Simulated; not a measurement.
Density of states of Sb2Pt (Pa-3, 12 atoms in the cell).

```xyz
12
Lattice="6.3893 0.0000 0.0000 0.0000 6.3893 0.0000 0.0000 0.0000 6.3893" Properties=species:S:1:pos:R:3 pbc="T T T"
Sb     2.3976     0.7971     5.5922
Sb     3.9917     5.5922     0.7971
Sb     0.7971     5.5922     2.3976
Sb     5.5922     0.7971     3.9917
Sb     5.5922     2.3976     0.7971
Sb     0.7971     3.9917     5.5922
Sb     3.9917     3.9917     3.9917
Sb     2.3976     2.3976     2.3976
Pt     0.0000     3.1946     3.1946
Pt     3.1946     3.1946     0.0000
Pt     3.1946     0.0000     3.1946
Pt     0.0000     0.0000     0.0000
```

Level of theory: PBEsol, PAW files made with PBE (plane waves).

SCF settings: kpoints.mp_grid.grid = 3 3 3; hamiltonian.xc = pbesol; hamiltonian.pseudopotentials = {kind: paw} (the program's default PAW files); scf.occupations.method = cold; scf.occupations.width = 0.05 eV. Keys of the DOS step: output.dos.nscf_kmesh.grid = 5 5 5; output.dos.method = {smearing: {sigma: 0.3}} eV.

The starting cell comes from a database of computed structures (which also holds hypothetical and non-ambient phases and stackings), without a prior relaxation at this level. Its lattice was rescaled by a random factor within 2.5 % of one. Spin-orbit coupling is off. Spin polarisation is off.

Total DOS (both spins), as means of the tabulated values in each energy bin; the zero is the program's Fermi level or highest filled level, and the curve is cut to this window:

(E (eV), states/eV/cell): (-7.88, 0.23); (-7.62, 0.09); (-7.38, 0.04); (-7.12, 0.02); (-6.88, 0.17); (-6.62, 1.63); (-6.38, 5.93); (-6.12, 9.82); (-5.88, 11.5); (-5.62, 13.4); (-5.38, 13.2); (-5.12, 10.1); (-4.88, 8.26); (-4.62, 10.4); (-4.38, 15.1); (-4.12, 19.4); (-3.88, 21.5); (-3.62, 18.5); (-3.38, 12.4); (-3.12, 9.97); (-2.88, 8.46); (-2.62, 6.43); (-2.38, 6.69); (-2.12, 8.88); (-1.88, 8.53); (-1.62, 6.76); (-1.38, 6.31); (-1.12, 6.52); (-0.88, 6.82); (-0.62, 5.17); (-0.38, 2.79); (-0.12, 1.63); (0.12, 1.77); (0.38, 2.89); (0.62, 4.78); (0.88, 5.18)

Around zero the curve holds about 1.6 states/eV/cell. This doesn't show a metal: the broadening of 0.3 eV fills any narrow gap, and by band count the k-mesh has a gap of about 0.02 eV.

Keys are those of the program.
